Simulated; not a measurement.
**Pressure series in Pb**

The parent structure is Pb in the fcc (Cu type) structure (space group Fm-3m, No. 225; a = 5.0339 Å).

Cell and atoms are relaxed at each pressure.

All numbers come from Kohn–Sham DFT with the PBE functional, run with PAW and 420 eV plane waves, scalar-relativistic without spin-orbit coupling.

Notes on the quantities. enthalpy: H = E + PV relative to the base's energy.

```csv
change,density,shortest interatomic distance,enthalpy
base,10.79 g/cm³,3.560 Å,–
pressure −2 GPa,10.18 g/cm³,3.629 Å,-0.41 eV/atom
pressure −1 GPa,10.51 g/cm³,3.591 Å,-0.20 eV/atom
pressure 0.9 GPa,11.02 g/cm³,3.535 Å,+0.18 eV/atom
pressure 2.1 GPa,11.29 g/cm³,3.506 Å,+0.41 eV/atom
pressure 4.5 GPa,11.79 g/cm³,3.456 Å,+0.85 eV/atom
pressure 9 GPa,12.56 g/cm³,3.384 Å,+1.65 eV/atom
pressure 15 GPa,13.41 g/cm³,3.311 Å,+2.64 eV/atom
pressure 22.5 GPa,14.28 g/cm³,3.242 Å,+3.80 eV/atom
pressure 30 GPa,15.03 g/cm³,3.187 Å,+4.90 eV/atom
```

Load acts through the strain it causes; cell and atoms are relaxed under it. Stability against distortions was not tested. Measured, Pb leaves this structure (for hcp) near 14 GPa (room temperature; as listed in arXiv:1906.07825).
